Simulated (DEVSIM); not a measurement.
Device: Ru/ZrO2/p-Si capacitor, at 300 K.

| layer (left to right) | material | thickness (nm) | Na (cm⁻³) |
|---|---|---|---|
| 1 | ZrO2 | 26.0 | - |
| 2 | Si | 10000 | 6.2e14 |

Metal gate on the left, work function 4.7 eV. Fixed charge at the semiconductor interface 1.8e10 cm⁻² (in units of +e); no interface traps.

The device is made up for the run: typed textbook-type constants, with dimensions and the other settings drawn at random. Values at 300 K.

```csv
parameter,ZrO2,Si
gap (eV),5.7,1.124
affinity (eV),2.6,4.05
permittivity,25,11.7
Nc (cm⁻³),-,2.86e19
Nv (cm⁻³),-,3.1e19
```

Simulated with DEVSIM: 1D Poisson equation in equilibrium, Boltzmann statistics, complete ionisation; no quantum confinement or tunnelling. Metal contacts follow the ideal Schottky-Mott rule: no Fermi-level pinning, no interface dipoles.

Tabulate band edges, carrier densities and field at 0.2 V on the gate.

Energies count from the Fermi level of the right contact; mesh points crowd at the junctions.

```json
[
 {"x (μm)": "0.000", "Ec (eV)": "1.900", "Ev (eV)": "-3.800", "n (cm⁻³)": "< 1e2", "p (cm⁻³)": "< 1e2", "field (V/cm)": "2600"},
 {"x (μm)": "0.001751", "Ec (eV)": "1.901", "Ev (eV)": "-3.800", "n (cm⁻³)": "< 1e2", "p (cm⁻³)": "< 1e2", "field (V/cm)": "2600"},
 {"x (μm)": "0.006126", "Ec (eV)": "1.902", "Ev (eV)": "-3.798", "n (cm⁻³)": "< 1e2", "p (cm⁻³)": "< 1e2", "field (V/cm)": "2600"},
 {"x (μm)": "0.01541", "Ec (eV)": "1.904", "Ev (eV)": "-3.796", "n (cm⁻³)": "< 1e2", "p (cm⁻³)": "< 1e2", "field (V/cm)": "2600"},
 {"x (μm)": "0.02360", "Ec (eV)": "1.906", "Ev (eV)": "-3.794", "n (cm⁻³)": "< 1e2", "p (cm⁻³)": "< 1e2", "field (V/cm)": "2600"},
 {"x (μm)": "0.02573", "Ec (eV)": "1.907", "Ev (eV)": "-3.793", "n (cm⁻³)": "< 1e2", "p (cm⁻³)": "< 1e2", "field (V/cm)": "2600"},
 {"x (μm)": "0.02729", "Ec (eV)": "0.458", "Ev (eV)": "-0.666", "n (cm⁻³)": "5.8e11", "p (cm⁻³)": "2.0e8", "field (V/cm)": "8300"},
 {"x (μm)": "0.03341", "Ec (eV)": "0.463", "Ev (eV)": "-0.661", "n (cm⁻³)": "4.8e11", "p (cm⁻³)": "2.4e8", "field (V/cm)": "8300"},
 {"x (μm)": "0.04774", "Ec (eV)": "0.475", "Ev (eV)": "-0.649", "n (cm⁻³)": "3.0e11", "p (cm⁻³)": "3.8e8", "field (V/cm)": "8100"},
 {"x (μm)": "0.08400", "Ec (eV)": "0.503", "Ev (eV)": "-0.621", "n (cm⁻³)": "1.0e11", "p (cm⁻³)": "1.2e9", "field (V/cm)": "7800"},
 {"x (μm)": "0.1777", "Ec (eV)": "0.572", "Ev (eV)": "-0.552", "n (cm⁻³)": "7.0e9", "p (cm⁻³)": "1.7e10", "field (V/cm)": "6900"},
 {"x (μm)": "0.5789", "Ec (eV)": "0.771", "Ev (eV)": "-0.353", "n (cm⁻³)": "3200000", "p (cm⁻³)": "3.6e13", "field (V/cm)": "3100"},
 {"x (μm)": "1.505", "Ec (eV)": "0.844", "Ev (eV)": "-0.280", "n (cm⁻³)": "190000", "p (cm⁻³)": "6.1e14", "field (V/cm)": "26"},
 {"x (μm)": "3.849", "Ec (eV)": "0.844", "Ev (eV)": "-0.280", "n (cm⁻³)": "190000", "p (cm⁻³)": "6.2e14", "field (V/cm)": "≈ 0"},
 {"x (μm)": "8.218", "Ec (eV)": "0.844", "Ev (eV)": "-0.280", "n (cm⁻³)": "190000", "p (cm⁻³)": "6.2e14", "field (V/cm)": "≈ 0"},
 {"x (μm)": "9.327", "Ec (eV)": "0.844", "Ev (eV)": "-0.280", "n (cm⁻³)": "190000", "p (cm⁻³)": "6.2e14", "field (V/cm)": "≈ 0"},
 {"x (μm)": "9.756", "Ec (eV)": "0.844", "Ev (eV)": "-0.280", "n (cm⁻³)": "190000", "p (cm⁻³)": "6.2e14", "field (V/cm)": "≈ 0"},
 {"x (μm)": "9.926", "Ec (eV)": "0.844", "Ev (eV)": "-0.280", "n (cm⁻³)": "190000", "p (cm⁻³)": "6.2e14", "field (V/cm)": "≈ 0"},
 {"x (μm)": "9.999", "Ec (eV)": "0.844", "Ev (eV)": "-0.280", "n (cm⁻³)": "190000", "p (cm⁻³)": "6.2e14", "field (V/cm)": "≈ 0"},
 {"x (μm)": "10.02", "Ec (eV)": "0.844", "Ev (eV)": "-0.280", "n (cm⁻³)": "190000", "p (cm⁻³)": "6.2e14", "field (V/cm)": "≈ 0"},
 {"x (μm)": "10.02", "Ec (eV)": "0.844", "Ev (eV)": "-0.280", "n (cm⁻³)": "190000", "p (cm⁻³)": "6.2e14", "field (V/cm)": "≈ 0"},
 {"x (μm)": "10.03", "Ec (eV)": "0.844", "Ev (eV)": "-0.280", "n (cm⁻³)": "190000", "p (cm⁻³)": "6.2e14", "field (V/cm)": "≈ 0"}
]
```
